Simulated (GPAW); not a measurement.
## Several settings converged on a (111) slab of ZrO2 (cut from a parent of space group no. 225; 6 atoms in the cell)

```xyz
6
Lattice="3.6172 0.0000 0.0000 1.8086 3.1326 0.0000 0.0000 0.0000 18.4301" Properties=species:S:1:pos:R:3 pbc="T T T"
O      1.8086     1.0442     7.0000
O      0.0000     0.0000     8.4767
O      3.6172     2.0884     9.9534
O      1.8086     1.0442    11.4301
Zr     3.6172     2.0884     7.7383
Zr     0.0000     0.0000    10.6917
```

Base method: PBE, GPAW PAW datasets PBE (gpaw-data 1.0.1) (plane waves; GPAW).

Base settings: mode = pw; ecut = 950 eV; xc = PBE; kpts = 4 4 1; mesh shift (steps) = 0 0 0; occupations.name = fermi-dirac; occupations.width = 0.01 eV; nbands = -10; convergence.density = 1e-05 e/electron; symmetry.symmorphic = false.

The count of work is k-points × plane waves × bands × iterations; it is no time. The base run is the row at 14.0 Å, 4 4 1 or 950 eV in each ladder. It has nbands = -10 and convergence.bands unset, while all other rows have nbands = -4 and convergence.bands = -2, so its work and time compare only roughly with theirs. Core times come from one kind of shared machine, to one figure; runs under 30 s give none.

**The vacuum**

Moved along: nbands, convergence.bands.

The mesh stays at the base's, so the ladder's end is converged at best in this setting alone.

Only quantities that move along the ladder and can be compared are tabulated.

```csv
vacuum between outermost atoms (Å),free energy less the last step's (meV/atom),largest difference of a force vector from the last step's (eV/Å),count of work / last
3.0,13.30,0.211,0.34
5.0,-0.84,0.009,0.26
7.0,-0.19,0.001,0.36
14.0,-0.06,0.001,0.39
30.0,0.00,0.000,1.0
```

Smallest vacuum between outermost atoms (Å) that holds the forces within 0.005 eV/Å of the last step, with all finer ones: 7.0, at 0.36 of the last step's count of work; the step before is off by 0.009 eV/Å.

Smallest vacuum between outermost atoms (Å) that holds the free energy within 1 meV/atom of the last step, with all finer ones: 5.0, at 0.26 of the last step's count of work; the step before is off by 13 meV/atom.

**The k-point mesh**

Moved along: nbands, convergence.bands.

Only quantities that move along the ladder and can be compared are tabulated.

| kpts | free energy less the last step's (meV/atom) | largest difference of a force vector from the last step's (eV/Å) | count of work / last | core time / last (rough) |
|---|---|---|---|---|
| 2 2 1 | 89.42 | 0.557 | 0.11 | 0.1 |
| 4 4 1 | -0.04 | 0.004 | 0.16 | 0.2 |
| 5 5 1 | 0.04 | 0.001 | 0.23 | 0.3 |
| 12 12 1 | 0.00 | 0.000 | 1.0 | 1 |

Coarsest kpts that holds the forces within 0.005 eV/Å of the last step, with all finer ones: 4 4 1, at 0.16 of the last step's count of work and about 0.2 of the last step's time; the step before is off by 0.56 eV/Å.

Coarsest kpts that holds the free energy within 1 meV/atom of the last step, with all finer ones: 4 4 1, at 0.16 of the last step's count of work and about 0.2 of the last step's time; the step before is off by 89 meV/atom.

**The plane-wave cutoff**

Moved along: nbands, convergence.bands.

The mesh stays at the base's, so the ladder's end is converged at best in this setting alone.

Only quantities that move along the ladder and can be compared are tabulated.

```csv
ecut,free energy less the last step's (meV/atom),largest difference of a force vector from the last step's (eV/Å),count of work / last
475 eV,419.92,0.025,0.13
665 eV,17.62,0.006,0.22
950 eV,0.66,0.001,0.26
1140 eV,0.35,0.000,0.47
1900 eV,0.00,0.000,1.0
```

Coarsest ecut that holds the free energy within 2 meV/atom of the last step, with all finer ones: 950 eV, at 0.26 of the last step's count of work; the step before is off by 18 meV/atom.

Coarsest ecut that holds the forces within 0.01 eV/Å of the last step, with all finer ones: 665 eV, at 0.22 of the last step's count of work; the step before is off by 0.025 eV/Å.

On the base run: the starting cell has typed, rounded lattice constants, without a prior relaxation at this level. The slab is cut from that crystal, and its faces are unrelaxed. Its lattice was rescaled by up to half a per cent. Spin polarisation is off, though cut faces can carry moments. In the base run, forces exceed 1 eV/Å.
